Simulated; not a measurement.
The reference is ZrO₂ (space group Pca2_1, No. 29; a = 5.2566 Å, b = 5.0501 Å, c = 5.0704 Å).

Structures relaxed with the program, PBEsol, PAW, cutoff 420 eV, no SOC.

Base:

Simulated powder pattern, Cu Kα1, λ = 1.54056 Å (kinematic, ideal powder, no thermal factors, no anomalous dispersion; the 10 strongest lines at most, above 2 %, up to 2θ = 90°):

```json
[
 {"2θ (°)": "30.19", "I/Imax (%)": "100", "hkl": "(111)"},
 {"2θ (°)": "34.08", "I/Imax (%)": "11", "hkl": "(200)"},
 {"2θ (°)": "35.38", "I/Imax (%)": "12", "hkl": "(002)"},
 {"2θ (°)": "35.52", "I/Imax (%)": "9.0", "hkl": "(020)"},
 {"2θ (°)": "49.94", "I/Imax (%)": "16", "hkl": "(202)"},
 {"2θ (°)": "50.05", "I/Imax (%)": "15", "hkl": "(220)"},
 {"2θ (°)": "51.00", "I/Imax (%)": "17", "hkl": "(022)"},
 {"2θ (°)": "58.61", "I/Imax (%)": "12", "hkl": "(311)"},
 {"2θ (°)": "60.32", "I/Imax (%)": "16", "hkl": "(113)"},
 {"2θ (°)": "60.52", "I/Imax (%)": "15", "hkl": "(131)"}
]
```

Perturbation: every lattice vector is shortened by 2.96 %, atoms relaxed at fixed cell.

After the change:

Simulated powder pattern, Cu Kα1, λ = 1.54056 Å (kinematic, ideal powder, no thermal factors, no anomalous dispersion; the 10 strongest lines at most, above 2 %, up to 2θ = 90°):

```tsv
2θ (°)	I/Imax (%)	hkl
31.13	100	(111)
35.16	13	(200)
36.49	16	(002)
36.64	11	(020)
51.57	17	(202)
51.69	14	(220)
52.68	16	(022)
60.59	12	(311)
62.36	16	(113)
62.57	16	(131)
```

The indices refer to the base's conventional cell; one index is shown for lines that coincide.

The cells carry an imposed strain or load. Whether these cells are dynamically stable was not tested. This is not the structure that ZrO2 has at room temperature and ambient pressure.
